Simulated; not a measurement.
The parent structure is Sn in the diamond structure (space group Fd-3m, No. 227).

```
Sn
1.0
    0.00000     3.28439     3.28439
    3.28439     0.00000     3.28439
    3.28439     3.28439     0.00000
Sn
2
Direct
  0.50000   0.50000   0.50000
  0.75000   0.75000   0.75000
```

The other end (x = 1) is Si in the diamond structure (space group Fd-3m, No. 227): 20.17 Å³/atom, gap 0.78 eV.

All numbers come from DFT with r2SCAN, PAW potentials and a 500 eV plane-wave cutoff, without spin-orbit coupling, earlier PAW set.

Si replaces a fraction x of Sn; each row is one arrangement (x, atoms in the cell, starting space group or random), fully relaxed.

One change was made to it. Results:

| quantity | base | after |
|---|---|---|
| deviation of the volume from the linear (Vegard-type) interpolation | – | -0.6 % |
| shortest interatomic distance | 2.844 Å | 2.610 Å |
| band gap | zero | zero |

Question: Which change produced these results?
A. x(Si) = 0.75, 4 atoms, P-4m2
B. x(Si) = 0.375, 8 atoms, Pmm2
C. x(Si) = 0.5, 6 atoms, Imm2
D. x(Si) = 0.5, 8 atoms, R-3m
E. x(Si) = 0.125, 8 atoms, R3m

Answer: E, x(Si) = 0.125, 8 atoms, R3m. For comparison, the deviation of the volume from the linear in the other runs: x(Si) = 0.75, 4 atoms, P-4m2 gives -2.3 %; x(Si) = 0.5, 8 atoms, R-3m gives -2.1 %; x(Si) = 0.375, 8 atoms, Pmm2 gives -2.4 %; x(Si) = 0.5, 6 atoms, Imm2 gives -2.6 %.

Each cell is one ordered arrangement of few atoms, which overstates ordering effects compared with a random alloy. No phonon test of stability was made. The final runs are not spin-polarised. Gaps under 0.05 eV, about the width of the smearing, are given as zero. A zero or small gap of Sn7Si, Sn5Si3 and SnSi can be the functional's error rather than a property of the material.
